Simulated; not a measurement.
TaO2 under a change: one layer a cell, next layer shifted by [0, 0], start P-3m1

Take TaO2 in the CdI2 type structure (space group P-3m1, No. 164; a = 2.997 Å, c = 4.641 Å) as the base.

Now apply this change: the layers are restacked (one layer a cell, next layer shifted by [0, 0], start P-3m1; shifts [u, v] are in units of the layer's in-plane vectors (at 120° in hexagonal layers), while a₁, a₂ are such vectors taken at 60°) and relaxed.

Method: plane-wave PAW DFT at the PBEsol-D3(BJ) level (unnamed code 420 eV), no spin-orbit coupling. k-mesh 18×18×10 (Γ-centred); smearing 0.05 eV (Fermi–Dirac).

This is the stacking the CdI2 type already has, so the relaxation returns the base structure. The volume per atom is still 12.03 Å³ and the density remains 9.80 g/cm³. The c/a ratio remains 1.549 and the shortest interatomic distance remains 2.061 Å. The energy stays unchanged and the band gap stays zero. The gap between layers is 2.40 Å and the layer repeat distance comes out as 4.64 Å.

Final structure:

```xyz
3
Lattice="2.9966 0.0000 0.0000 -1.4983 2.5951 0.0000 0.0000 0.0000 4.6403" Properties=species:S:1:pos:R:3 pbc="T T T"
O      0.0000     1.7301     1.2005
Ta     0.0000     0.0000     2.3201
O      1.4983     0.8650     3.4398
```

Cost of the whole job for the changed cell (relaxation, final SCF and bands): about 40 core-seconds (a rough figure).

Relaxations keep the symmetry of their start, so a distortion to a lower symmetry or another phase is not found. No Hubbard U is applied, and the spin state is the run's own (TaO2 without spin polarisation); such oxides and halides can in reality be antiferromagnetic insulators. TaO2 in this structure type is a model phase that may not exist.
